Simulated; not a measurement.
Base system: W in the bcc (W type) structure (space group Im-3m, No. 229; a = 3.184 Å; relaxed with 0.1 eV smearing). Axes: x, y, z lie along the cube axes.

(Cell as relaxed with PBE.)

Levels (PAW): PBE (420 eV, without spin-orbit coupling); r2SCAN (500 eV, scalar-relativistic without spin-orbit coupling).

Each level relaxes its own structure.

| base | PBE | r2SCAN |
|---|---|---|
| volume per atom | 16.14 Å³ | 15.91 Å³ |
| lattice parameter a | 6.017 bohr | 5.988 bohr |
| band gap | zero | zero |

It is then changed as follows: strain tensor (xx, yy, zz, yz, xz, xy) = (+1.04, −0.25, −1.16, −0.41, +0.95, −0.52) %; the atoms relax in the strained cell.

| quantity | PBE | r2SCAN |
|---|---|---|
| energy relative to the base (free energy F) | +7.8 meV/atom | +8.3 meV/atom |
| stress (xx, yy, zz, yz, xz, xy; compression positive) | (-2.2, 1.7, 4.6, 1.1, -2.7, 1.4) GPa | (-2.6, 1.8, 5.0, 1.1, -2.8, 1.5) GPa |
| shortest interatomic distance | 5.167 bohr | 5.143 bohr |

PBE's energy relative to the base lies 0.6 meV/atom below r2SCAN's; PBE's shortest interatomic distance lies 0.024 bohr above r2SCAN's (0.5 %). Neither level is exact; r2SCAN is the comparison here, not a measurement.

Stability against distortions was not tested. The final runs are not spin-polarised.
